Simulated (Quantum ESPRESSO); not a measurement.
# Quantum ESPRESSO run on Nb3B4 (Immm, 7 atoms in the cell): self-consistent single point

Level of theory: PBEsol, GBRV 1.5 ultrasoft (PBESOL) pseudopotentials (plane waves; Quantum ESPRESSO 7.5).

The input file:

```fortran
&control
  calculation = 'scf',
  prefix = 'pwscf',
  outdir = './tmp',
  pseudo_dir = './',
  tprnfor = .true.,
  tstress = .true.,
/
&system
  ibrav = 0,
  celldm(1) = 14.197286113,
  nat = 7,
  ntyp = 2,
  ecutwfc = 40,
  ecutrho = 320,
  occupations = 'smearing',
  smearing = 'fd',
  degauss = 0.0073499,
/
&electrons
  conv_thr = 1.0e-11,
  mixing_beta = 0.5,
/
ATOMIC_SPECIES
Nb    92.9064  nb_pbesol_v1.uspp.F.UPF
B     10.8100  b_pbesol_v1.4.uspp.F.UPF
ATOMIC_POSITIONS crystal
Nb    0.184760000    0.684760000    0.500000000
Nb    0.815240000    0.315240000    0.500000000
Nb    0.000000000    0.000000000    0.000000000
B     0.435570000    0.435570000    0.000000000
B     0.564430000    0.564430000    0.000000000
B     0.367660000    0.867660000    0.500000000
B     0.632340000    0.132340000    0.500000000
K_POINTS automatic
7 7 7  0 0 0
CELL_PARAMETERS alat
  -0.212089231     0.222946319     0.951479425
   0.212089231    -0.222946319     0.951479425
   0.212089231     0.222946319    -0.951479425
```

Log, with long lists cut:

```
     Message from routine setup:
     using ibrav=0 with symmetry is DISCOURAGED, use correct ibrav instead
     G-vector sticks info
     --------------------
     sticks:   dense  smooth     PW     G-vecs:    dense   smooth      PW
     Sum        3001    1503    501                49747    17619    3403

     bravais-lattice index     =            0
     lattice parameter (alat)  =      14.1973  a.u.
     unit-cell volume          =     514.9847 (a.u.)^3
     number of atoms/cell      =            7
     number of atomic types    =            2
     number of electrons       =        51.00
     number of Kohn-Sham states=           31
     kinetic-energy cutoff     =      40.0000  Ry
     charge density cutoff     =     320.0000  Ry
     scf convergence threshold =      1.0E-11
     mixing beta               =       0.5000
     number of iterations used =            8  plain     mixing
     Exchange-correlation= SLA  PW   PSX  PSC
                           (   1   4  10   8   0   0   0)

     crystal axes: (cart. coord. in units of alat)
               a(1) = (  -0.212089   0.222946   0.951479 )
               a(2) = (   0.212089  -0.222946   0.951479 )
               a(3) = (   0.212089   0.222946  -0.951479 )

     reciprocal axes: (cart. coord. in units 2 pi/alat)
               b(1) = (  0.000000  2.242692  0.525497 )
               b(2) = (  2.357498  0.000000  0.525497 )
               b(3) = (  2.357498  2.242692  0.000000 )

     ./nb_pbesol_v1.uspp.F.UPF
     Pseudo is Ultrasoft + core correction, Zval = 13.0
     Using radial grid of  887 points,  6 beta functions with:
     Q(r) pseudized with  6 coefficients,  rinner =    1.000   1.000   1.000
                                                       1.000   1.000

     ./b_pbesol_v1.4.uspp.F.UPF
     Pseudo is Ultrasoft + core correction, Zval =  3.0
     Using radial grid of  781 points,  4 beta functions with:
     Q(r) pseudized with  8 coefficients,  rinner =    1.100   1.100   1.100

     atomic species   valence    mass     pseudopotential
     Nb               13.00    92.90640     Nb( 1.00)
     B                 3.00    10.81000     B ( 1.00)

      8 Sym. Ops., with inversion, found

   Cartesian axes

     site n.     atom                  positions (alat units)
         1        Nb     tau(   1) = (   0.2120892   0.0000000   0.3515907  )
         2        Nb     tau(   2) = (   0.0000000   0.2229463   0.5998887  )
         3        Nb     tau(   3) = (   0.0000000   0.0000000   0.0000000  )
         4        B      tau(   4) = (   0.0000000   0.0000000   0.8288718  )
         5        B      tau(   5) = (   0.0000000   0.0000000   1.0740871  )
         6        B      tau(   6) = (   0.2120892   0.0000000   0.6996419  )
         7        B      tau(   7) = (  -0.0000000   0.2229463   0.2518376  )

     number of k points=    64  Fermi-Dirac smearing, width (Ry)=  0.0073
                       cart. coord. in units 2pi/alat
        k(    1) = (   0.0000000   0.0000000   0.0000000), wk =   0.0058309
        k(    2) = (   0.3367855   0.3203846   0.0000000), wk =   0.0233236
        k(    3) = (   0.6735709   0.6407692   0.0000000), wk =   0.0233236
   [... 61 lines left out ...]

     Dense  grid:    49747 G-vectors     FFT dimensions: (  81,  81,  81)

     Smooth grid:    17619 G-vectors     FFT dimensions: (  60,  60,  60)

     Initial potential from superposition of free atoms

     starting charge      50.9914, renormalised to      51.0000

     Self-consistent Calculation

     iteration #  1     ecut=    40.00 Ry     beta= 0.50
     Davidson diagonalization with overlap
     ethr =  1.00E-02,  avg # of iterations =  2.0

     total energy              =    -378.95506366 Ry
     estimated scf accuracy    <       1.84235759 Ry

     iteration #  2     ecut=    40.00 Ry     beta= 0.50
     Davidson diagonalization with overlap
     ethr =  3.61E-03,  avg # of iterations =  3.3

     total energy              =    -379.41847562 Ry
     estimated scf accuracy    <       0.94077235 Ry

     iteration #  3     ecut=    40.00 Ry     beta= 0.50
     Davidson diagonalization with overlap
     ethr =  1.84E-03,  avg # of iterations =  4.1

     total energy              =    -379.50043758 Ry
     estimated scf accuracy    <       1.31340702 Ry

   [... 9 blocks of this kind left out ...]

     iteration # 13     ecut=    40.00 Ry     beta= 0.50
     Davidson diagonalization with overlap
     ethr =  2.59E-12,  avg # of iterations =  4.0

     total energy              =    -379.63369467 Ry
     estimated scf accuracy    <          2.3E-10 Ry

     iteration # 14     ecut=    40.00 Ry     beta= 0.50
     Davidson diagonalization with overlap
     ethr =  4.50E-13,  avg # of iterations =  3.0

     End of self-consistent calculation

          k = 0.0000 0.0000 0.0000 (  2183 PWs)   bands (ev):

   -38.1563 -37.6751 -37.5404 -14.3576 -14.2799 -14.1187 -14.0133 -13.8405
   -13.6631 -13.5213 -13.5017 -13.3801   4.5595   6.9949   8.7980  12.1099
    13.3416  13.3526  13.8277  13.8685  13.8824  14.1567  14.5630  15.1647
    17.5874  17.8868  18.1263  18.5759  19.2141  19.7892  19.9083

          k = 0.3368 0.3204 0.0000 (  2200 PWs)   bands (ev):

   -38.1464 -37.6537 -37.5441 -14.3495 -14.3250 -14.2212 -13.9699 -13.8852
   -13.7151 -13.5730 -13.4761 -13.4544   5.1069   7.1825   9.4058  12.0384
    12.1491  12.7367  13.0542  13.5887  14.5552  14.5894  14.8340  15.3342
    16.2452  17.8005  17.9093  18.2467  18.9651  19.0095  19.8477

   [... 62 blocks of this kind left out ...]

     the Fermi energy is    17.3306 ev

!    total energy              =    -379.63369467 Ry
     estimated scf accuracy    <          4.9E-12 Ry
     smearing contrib. (-TS)   =      -0.00504601 Ry
     internal energy E=F+TS    =    -379.62864866 Ry

     The total energy is F=E-TS. E is the sum of the following terms:
     one-electron contribution =     -38.82617984 Ry
     hartree contribution      =      48.14664731 Ry
     xc contribution           =     -66.80442658 Ry
     ewald contribution        =    -322.14468955 Ry

     convergence has been achieved in  14 iterations

     Forces acting on atoms (cartesian axes, Ry/au):

     atom    1 type  1   force =    -0.00000000   -0.00000000   -0.00162249
     atom    2 type  1   force =     0.00000000    0.00000000    0.00162249
     atom    3 type  1   force =     0.00000000    0.00000000    0.00000000
     atom    4 type  2   force =     0.00000000    0.00000000    0.00079786
     atom    5 type  2   force =     0.00000000    0.00000000   -0.00079786
     atom    6 type  2   force =     0.00000000    0.00000000   -0.00010752
     atom    7 type  2   force =     0.00000000    0.00000000    0.00010752

     Total force =     0.002561     Total SCF correction =     0.000002

          total   stress  (Ry/bohr**3)                   (kbar)     P=     -148.86
  -0.00102389  -0.00000000   0.00000000         -150.62       -0.00        0.00
  -0.00000000  -0.00099443  -0.00000000           -0.00     -146.29       -0.00
  -0.00000000   0.00000000  -0.00101755           -0.00        0.00     -149.69

   JOB DONE.
```

The run converged in 14 iterations.

The starting cell comes from a database of computed structures (which also holds hypothetical and non-ambient phases and stackings), without a prior relaxation at this level. Its lattice was rescaled by a random factor within 2.5 % of one. Spin polarisation is off. With a pressure of about -15 GPa the cell is away from its equilibrium volume at this level.

Cost on one core of a shared machine: roughly 4 min.
